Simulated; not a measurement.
What non-magnetic does to Mn3N2

Consider Mn₃N₂ (space group P-3m1, No. 164; a = 2.8350 Å, c = 6.3320 Å; ferrimagnetic). This is a hypothetical trigonal polymorph, not the known tetragonal phase of Mn₃N₂.

One thing is altered: the non-magnetic state is imposed and the cell is relaxed again.

Method: PBEsol, scalar-relativistic without spin-orbit coupling. Settings: 18×18×8 k-points, 0.05 eV Fermi–Dirac smearing, for the changed cell.

- Volume per atom: 8.69 Å³ (base 8.81 Å³)
- c/a ratio: 2.003 (base 2.233)
- Space group (of the atoms, moments ignored): P-3m1 (No. 164) (base P-3m1 (No. 164))
- Shortest interatomic distance: 1.818 Å (base 1.874 Å)
- Energy relative to the base (σ→0): +0.07 eV/atom (to 0.01 eV only: unlike meshes or grids)
- Band gap: zero (base zero)

Final structure:

```xyz
5
Lattice="2.9261 0.0000 0.0000 -1.4631 2.5341 0.0000 0.0000 0.0000 5.8619" Properties=species:S:1:pos:R:3 pbc="T T T"
Mn     1.4631     0.8447     1.8916
Mn     0.0000     1.6894     3.9704
Mn     0.0000     0.0000     0.0000
N      1.4631     0.8447     4.6411
N      0.0000     1.6894     1.2208
```

Other magnetic orders of this polymorph were not ruled out. Whether these cells are dynamically stable was not tested. Starting moments died away, wholly or in part, for the base; another magnetic solution may exist. The base started in C2/m and relaxed to P-3m1 at this level. Spin-polarised in the final run: base; the other runs are not.
